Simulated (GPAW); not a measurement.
## Worked example: self-consistent single point of the (001) slab of Y (cut from a parent of space group no. 194; 4 atoms in the cell) in GPAW

Level of theory: PBE, GPAW PAW datasets PBE (gpaw-data 1.0.1) (plane waves; GPAW).

This input was run:

```python
from ase import Atoms
from ase.units import GPa
from gpaw import GPAW, PW

atoms = Atoms(['Y', 'Y', 'Y', 'Y'],
              cell=[[3.637517, 0.000000, 0.000000],
                    [-1.818759, 3.150182, 0.000000],
                    [0.000000, 0.000000, 24.738500]],
              scaled_positions=[[0.000000, 0.000000, 0.676617],
                                [0.000000, 0.000000, 0.441126],
                                [0.333333, 0.666667, 0.323383],
                                [0.666667, 0.333333, 0.558874]],
              pbc=True)

calc = GPAW(mode=PW(600),
            xc='PBE',
            kpts={'size': (10, 10, 1), 'gamma': True},
            occupations={'name': 'methfessel-paxton', 'width': 0.2, 'order': 0},
            nbands=-10,
            convergence={'density': 1e-05, 'energy': 1e-05},
            symmetry={'symmorphic': False, 'tolerance': 0.0005},
            maxiter=150)

atoms.calc = calc

energy = atoms.get_potential_energy()
print('Energy (eV):', round(energy, 6))
forces = atoms.get_forces()
print('Forces (eV/Ang):')
print(forces.round(5))
stress = atoms.get_stress()
print('Stress (GPa, Voigt):', (stress / GPa).round(4))
```

The program printed (abridged):

```
Input parameters:
  convergence: {density: 1e-05,
                energy: 1e-05}
  kpts: {gamma: True,
         size: (10, 10, 1)}
  maxiter: 150
  mode: {ecut: 600.0,
         name: pw}
  nbands: -10
  occupations: {name: methfessel-paxton,
                order: 0,
                width: 0.2}
  symmetry: {symmorphic: False,
             tolerance: 0.0005}
  xc: PBE

species:
  Y:
    name: Yttrium
    Z: 39.0
    valence: 11
    core: 28
    charge: 0.0
    file: Y.PBE.gz

    # Using partial waves for Y as LCAO basis

Reference energy: -368365.535731  # eV

Spin-paired calculation

Convergence criteria:
 Maximum [total energy] change in last 3 cyles: 1e-05 eV / valence electron
 Maximum integral of absolute [dens]ity change: 1e-05 electrons / valence electron
 Maximum integral of absolute [eigenst]ate change: 4e-08 eV^2 / valence electron
 Maximum number of scf [iter]ations: 150

Symmetries present (total): 6
Symmetries with fractional translations: 0
100 k-points: 10 x 10 x 1 Monkhorst-Pack grid + [1/20,1/20,0.000000]
14 k-points in the irreducible part of the Brillouin zone
       k-points in crystal coordinates                weights
   0:     0.00000000    0.00000000    0.00000000          1/100
   1:     0.10000000    0.00000000    0.00000000          6/100
   2:     0.20000000   -0.10000000    0.00000000          6/100
   [... 7 lines left out ...]
          ...
  13:     0.50000000    0.50000000    0.00000000          3/100

Wave functions: Plane wave expansion
  Cutoff energy: 600.000 eV
  Number of coefficients (min, max): 9428, 9501
  Pulay-stress correction: 0.000000 eV/Ang^3 (de/decut=0.000000)

Occupation numbers: Methfessel-Paxton:
  width: 0.2000  # eV
  order: 0

Eigensolver

Densities:
  Coarse grid: 21*21*140 grid
  Fine grid: 42*42*280 grid
  Total Charge: 0.000000

Density mixing:
  Method: separate
  Backend: pulay
  Linear mixing parameter: 0.05
  old densities: 5
  Damping of long wavelength oscillations: 50

Hamiltonian:
  XC and Coulomb potentials evaluated on a 42*42*280 grid
  External potential:
    NoExternalPotential

XC parameters: PBE with 2 nearest neighbor stencil

Number of atoms: 4
Number of atomic orbitals: 52
Number of bands in calculation: 32
Number of valence electrons: 44
Bands to converge: occupied

Density initialized from atomic densities
  32 bands from LCAO basis set

Atomic positions and initial magnetic moments

Positions:
   0 Y      0.000000    0.000000   16.738490    ( 0.0000,  0.0000,  0.0000)
   1 Y      0.000000    0.000000   10.912796    ( 0.0000,  0.0000,  0.0000)
   2 Y     -0.000002    2.100122    8.000010    ( 0.0000,  0.0000,  0.0000)
   3 Y      1.818760    1.050060   13.825704    ( 0.0000,  0.0000,  0.0000)

Unit cell:
           periodic     x           y           z      points  spacing
  1. axis:    yes    3.637517    0.000000    0.000000    21     0.1500
  2. axis:    yes   -1.818759    3.150182    0.000000    21     0.1500
  3. axis:    yes    0.000000    0.000000   24.738500   140     0.1767

  Lengths:   3.637517   3.637517  24.738500
  Angles:   90.000000  90.000000 120.000008

Effective grid spacing dv^(1/3) = 0.1662

     iter     time        total  log10-change:
                         energy   eigst   dens
iter:   1 --:--:--   -18.616656
iter:   2 --:--:--   -17.821222   -1.13  -1.15
iter:   3 --:--:--   -17.674992   -2.27  -1.28
iter:   4 --:--:--   -18.376719   -1.54  -1.35
iter:   5 --:--:--   -17.470921   -2.07  -1.08
iter:   6 --:--:--   -17.455061   -2.29  -1.48
   [... 5 lines left out ...]
iter:  12 --:--:--   -17.321665   -3.71  -2.41
iter:  13 --:--:--   -17.322614   -4.41  -2.64
iter:  14 --:--:--   -17.322694   -5.02  -2.83
iter:  15 --:--:--   -17.322197   -4.61  -2.93
iter:  16 --:--:--   -17.322373   -4.63  -3.01
iter:  17 --:--:--   -17.322169c  -5.46  -3.18
iter:  18 --:--:--   -17.322242c  -5.25  -3.22
iter:  19 --:--:--   -17.322278c  -5.96  -3.38
iter:  20 --:--:--   -17.322205c  -6.13  -3.47
iter:  21 --:--:--   -17.322299c  -6.28  -3.52
iter:  22 --:--:--   -17.322287c  -7.03  -3.81
iter:  23 --:--:--   -17.322323c  -6.82  -3.95
iter:  24 --:--:--   -17.322317c  -7.76c -4.13
iter:  25 --:--:--   -17.322319c  -7.39  -4.07
iter:  26 --:--:--   -17.322327c  -7.46c -4.20
iter:  27 --:--:--   -17.322308c  -7.60c -4.39
iter:  28 --:--:--   -17.322312c  -8.11c -4.48
iter:  29 --:--:--   -17.322308c  -8.29c -4.54
iter:  30 --:--:--   -17.322315c  -8.28c -4.60
iter:  31 --:--:--   -17.322316c  -9.03c -4.82
iter:  32 --:--:--   -17.322315c  -9.10c -4.71
iter:  33 --:--:--   -17.322319c  -8.89c -4.99
iter:  34 --:--:--   -17.322316c  -9.46c -5.10c

Converged after 34 iterations.

Dipole moment: (-0.073106, 0.042208, -0.002903) |e|*Ang

Energy contributions relative to reference atoms: (reference = -368365.535731)

Kinetic:         -5.443783
Potential:       +6.885709
External:        +0.000000
XC:             -18.052408
Entropy (-ST):   -0.185329
Local:           -0.619169
SIC:             +0.000000
--------------------------
Free energy:    -17.414981
Extrapolated:   -17.322316

Showing only first 2 kpts
 Kpt  Band  Eigenvalues  Occupancy
  0    20      1.49862    0.32222
  0    21      1.54086    0.19755
  0    22      1.95316    0.00003
  0    23      2.29874    0.00000

  1    20      1.50217    0.31011
  1    21      1.56374    0.14696
  1    22      1.80706    0.00152
  1    23      2.23922    0.00000

Fermi level: 1.35863

No gap
No difference between direct/indirect transitions
Energy (eV): -17.322316

Forces in eV/Ang:
  0 Y     0.00000    0.00000   -0.25827
  1 Y     0.00000    0.00000   -0.21130
  2 Y     0.00000    0.00000    0.21713
  3 Y    -0.00000    0.00000    0.25271

Stress tensor:
     0.006080     0.000000     0.000000
     0.000000     0.006080     0.000000
     0.000000     0.000000     0.005038
Stress (GPa, Voigt): [0.9741 0.9741 0.8071 0.     0.     0.    ]
```

The run converged in 34 iterations. GPAW prints stress with tension positive.

The starting cell was generated: these elements placed on a structure prototype, without a prior relaxation; it need not be a known phase or ordering of this composition. The slab is cut from that crystal, and its faces are unrelaxed. Its lattice was rescaled in the plane by a random factor within 2.5 % of one. The two faces of this cut differ, and no dipole correction was used.

Cost on one core of a shared machine: roughly 2 min.
